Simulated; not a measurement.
Start from TiC in the rock salt structure (space group Fm-3m, No. 225; relaxed with 0.1 eV smearing).

```
TiC
1.0
    0.00000     2.16654     2.16654
    2.16654     0.00000     2.16654
    2.16654     2.16654     0.00000
Ti C
1 1
Direct
  0.00000   0.00000   0.00000
  0.50000   0.50000   0.50000
```

Cartesian axes are those of the cell as printed.

The values are results of PBE, PAW, 420 eV (scalar-relativistic without spin-orbit coupling), not measurements.

Perturbation: the cell is stretched by 3.00 % along z with no lateral relaxation, atoms relaxed at fixed cell.

### Question
What happens to the stress and energy relative to the base?

### Answer
The stress (xx, yy, zz, yz, xz, xy; compression positive) amounts to (-3.4, -3.4, -12.9, 0.0, 0.0, 0.0) GPa; the energy grows by 13 meV/atom.

The cells carry an imposed strain or load. Whether these cells are dynamically stable was not tested. The final runs are not spin-polarised.
